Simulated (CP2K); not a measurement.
**Several settings converged on Be (P-3m1, 2 atoms in the cell)**

```yaml
crystal:
  lattice:
    - [2.27855, 0.00000, 0.00000]
    - [-1.13928, 1.97328, 0.00000]
    - [0.00000, 0.00000, 3.56210]
  atoms:
    - { symbol: Be, position: [0.33333, 0.66667, 0.26404] }
    - { symbol: Be, position: [0.66667, 0.33333, 0.75000] }
```

Base method: PBE, GPW, DZVP-MOLOPT-SR-GTH basis, GTH-PBE potentials (GTH_POTENTIALS) (CP2K 2026.2).

Base settings: CUTOFF = 600 Ry; REL_CUTOFF = 50 Ry; SMEAR/METHOD = FERMI_DIRAC; ELECTRONIC_TEMPERATURE = 1160.45 K; KPOINTS/SCHEME = MONKHORST-PACK 8 8 4; GAMMA_CENTERED = T; XC_FUNCTIONAL = PBE; Be/BASIS_SET = DZVP-MOLOPT-SR-GTH; Be/POTENTIAL = GTH-PBE-q4; METHOD = GPW.

Core times come from one kind of shared machine, to one figure; runs under 30 s give none.

**The k-point mesh at a smearing width of 0.02 eV**

In this ladder: ELECTRONIC_TEMPERATURE = 232.09 K.

Only quantities that move along the ladder and can be compared are tabulated.

```csv
KPOINTS/SCHEME,free energy less the last step's (meV/atom),pressure (GPa),largest difference of a force vector from the last step's (eV/Å)
MONKHORST-PACK 6 6 3,61.50,-0.90,0.035
MONKHORST-PACK 7 7 4,67.02,-0.54,0.015
MONKHORST-PACK 8 8 5,10.83,-1.28,0.005
MONKHORST-PACK 10 10 6,12.80,-1.00,0.010
MONKHORST-PACK 12 12 7,-6.72,-1.37,0.007
MONKHORST-PACK 15 15 8,0.00,-1.33,0.000
```

Coarsest KPOINTS/SCHEME that holds the free energy within 5 meV/atom: not settled: the last two steps still differ by 6.7 meV/atom, over half the tolerance, so the ladder does not show it.

Coarsest KPOINTS/SCHEME that holds the pressure within 0.1 GPa of the last step, with all finer ones: MONKHORST-PACK 12 12 7; the step before is off by 0.33 GPa.

**The width of Fermi-Dirac smearing**

In this ladder: KPOINTS/SCHEME = MONKHORST-PACK 13 13 7; GAMMA_CENTERED = default.

Narrow widths need finer meshes than wide ones, so the last steps can hold mesh noise.

Only quantities that move along the ladder and can be compared are tabulated; pressure and forces are left out, as mesh noise rules them at narrow widths.

```csv
ELECTRONIC_TEMPERATURE,free energy less the last step's (meV/atom),energy extrapolated to zero width less the last step's (meV/atom),core time / last (rough)
11604.5 K,-201.91,54.99,1.0
5802.26 K,-30.20,9.69,0.9
3481.36 K,-5.74,1.32,0.7
2320.9 K,0.00,0.00,1
```

Widest ELECTRONIC_TEMPERATURE that holds the free energy within 5 meV/atom: not settled: the last two steps still differ by 5.7 meV/atom, over half the tolerance, so the ladder does not show it.

Widest ELECTRONIC_TEMPERATURE that holds the energy extrapolated to zero width within 2 meV/atom: not settled: the last two steps still differ by 1.3 meV/atom, over half the tolerance, so the ladder does not show it.

**The width of cold smearing**

In this ladder: SMEAR/METHOD = MARZARI_VANDERBILT; ELECTRONIC_TEMPERATURE = default; KPOINTS/SCHEME = MONKHORST-PACK 13 13 7; GAMMA_CENTERED = default.

Narrow widths need finer meshes than wide ones, so the last steps can hold mesh noise.

Only quantities that move along the ladder and can be compared are tabulated; pressure and forces are left out, as mesh noise rules them at narrow widths.

```tsv
SIGMA	free energy less the last step's (meV/atom)	core time / last (rough)
1 eV	6.52	1
0.5 eV	1.35	0.7
0.3 eV	-0.17	1
0.1 eV	0.00	1
```

Widest SIGMA that holds the free energy within 0.5 meV/atom of the last step, with all finer ones: 0.3 eV; the step before is off by 1.3 meV/atom.

On the base run: the starting cell has typed, rounded lattice constants, without a prior relaxation at this level. Its lattice was rescaled by up to half a per cent. One atom was moved a little off its site on purpose. Values carry the incompleteness of an atom-centred basis. Without a gap this mesh is coarse (it stands for a supercell whose shortest vector is 14 Å).

Left out of this page: 4 runs of the series outside the window shown, repeating another row's setting, or not comparable.
